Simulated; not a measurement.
Start from C in the diamond structure (space group Fd-3m, No. 227; a = 3.554 Å).

Calculations: Kohn–Sham DFT with the PBEsol functional, run with PAW and 420 eV plane waves, no spin-orbit coupling.

One change was made to it. Results:

```json
[
 {"quantity": "shortest interatomic distance", "base": "2.908 bohr", "after": "2.912 bohr"},
 {"quantity": "band gap", "base": "4.03 eV", "after": "zero"},
 {"quantity": "mixing energy from C and B both in the diamond structure, which is hypothetical for B (to 0.01 eV only: unlike meshes or grids)", "base": "–", "after": "-0.13 eV/atom"},
 {"quantity": "density", "base": "3.55 g/cm³", "after": "3.12 g/cm³"}
]
```

Question: Which change produced these results?
(A) x(B) = 0.333, 6 atoms, P-3m1
(B) x(B) = 0.75, 8 atoms, P-4m2
(C) x(B) = 0.625, 8 atoms, Cm
(D) x(B) = 0.5, 6 atoms, I-4m2

Answer: A, x(B) = 0.333, 6 atoms, P-3m1. For comparison, the band gap in the other runs: x(B) = 0.5, 6 atoms, I-4m2 gives zero; x(B) = 0.625, 8 atoms, Cm gives zero; x(B) = 0.75, 8 atoms, P-4m2 gives zero.

Only for the Cm cell, of low symmetry, was the k-mesh thinned below the usual density. Each x is one ordered arrangement in a small cell, which overstates ordering effects compared with a random alloy. Each relaxation kept the symmetry of its starting cell; stability was not tested. All runs were without spin polarisation, though the cells of BC and B5C3 have an odd electron count.
